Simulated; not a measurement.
The starting structures come from a database of crystals and need not be the phases stable at ambient conditions.

 Where the default PAW files enter, the runs use the earlier of the program's two default sets.

Crystal: CaC2 (I4/mmm, not sure to be the ambient phase, 3 atoms a cell, 16.0 Å³ an atom); both levels run on this one cell.

Complex bands along the normal of (001) by the program (plane waves, PAW, no spin-orbit coupling). r2SCAN gives a gap of 1.66 eV and a slowest mid-gap decay of 0.241 1/Å.

**Question.** What does PBE give on the same cell, and what does that do to the current through 2 nm?

**Answer.** Gap 1.34 eV, κ = 0.223 1/Å. The mid-gap transmission through 2 nm changes by exp(2 × 20 × (0.241 − 0.223)) = a factor of 2.1 against r2SCAN.

The program is an electronic-structure code.
